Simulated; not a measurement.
Bond-angle distributions (per cent of the angles at each element, bins of 10°) of a relaxed model of amorphous Ga₁₂N₁₂Te₃₆ at 5.79 g/cm³. The numbers are results of PBE-D3(BJ), scalar-relativistic without spin-orbit coupling, PAW (unnamed code default set, large-core Te) (plane waves to 420 eV), not measurements.

Preparation: random packing, a CHGNet melt and quench, and a DFT relaxation. N atoms were pushed apart under 1.9 Å during the dynamics, to hinder bonds among them. The hot cell started wider than the set density and was brought back towards it in steps. It is the lowest in DFT energy of 3 quenches. It is a model cell: composition and starting density were chosen by hand, and all elements were melted together. The geometry includes D3(BJ) dispersion. Its density started from a set value of 5.63 and ended at 5.79 g/cm³. Cooling (nominally 120 K/ps over its main leg) ran many orders faster than in experiment, which tends to leave more defects and strain. One small periodic cell is one sample of the glass; other quenches scatter about these values. Volume and shape were free in the relaxation. On a 2×2×2 Γ-centred mesh force components of up to 0.15 eV/Å stay, since the relaxation ran on one k-point at (1/4, 1/4, 1/4). The cell holds free molecules (1 N2).

Neighbours within Ga-Ga 2.68 Å, Ga-N 2.36 Å, Ga-Te 2.86 Å, N-N 1.70 Å, N-Te 2.36 Å, Te-Te 3.23 Å count as bonded. Two atoms of Ga or Te that share two N atoms don't count as bonded, nor two that share one unless they lie closer than Ga-Ga 2.61 Å, Ga-Te 2.78 Å, Te-Te 2.95 Å.

```json
[
 {"angle (°)": "50-60", "at Ga": "0", "at N": "0", "at Te": "0"},
 {"angle (°)": "60-70", "at Ga": "0", "at N": "0", "at Te": "2"},
 {"angle (°)": "70-80", "at Ga": "1", "at N": "0", "at Te": "12"},
 {"angle (°)": "80-90", "at Ga": "12", "at N": "4", "at Te": "28"},
 {"angle (°)": "90-100", "at Ga": "12", "at N": "22", "at Te": "32"},
 {"angle (°)": "100-110", "at Ga": "22", "at N": "24", "at Te": "8"},
 {"angle (°)": "110-120", "at Ga": "32", "at N": "16", "at Te": "4"},
 {"angle (°)": "120-130", "at Ga": "15", "at N": "22", "at Te": "1"},
 {"angle (°)": "130-140", "at Ga": "4", "at N": "9", "at Te": "2"},
 {"angle (°)": "140-150", "at Ga": "1", "at N": "2", "at Te": "0"},
 {"angle (°)": "150-160", "at Ga": "0", "at N": "0", "at Te": "2"},
 {"angle (°)": "160-170", "at Ga": "0", "at N": "0", "at Te": "4"},
 {"angle (°)": "170-180", "at Ga": "0", "at N": "0", "at Te": "4"}
]
```

They go with these counts of neighbours within the cut-offs, Ga-Ga, Ga-Te and Te-Te contacts included: Ga mean 4.0, most often 4; N mean 3.1, most often 3 or 4 (equally often); Te mean 2.8, most often 3.
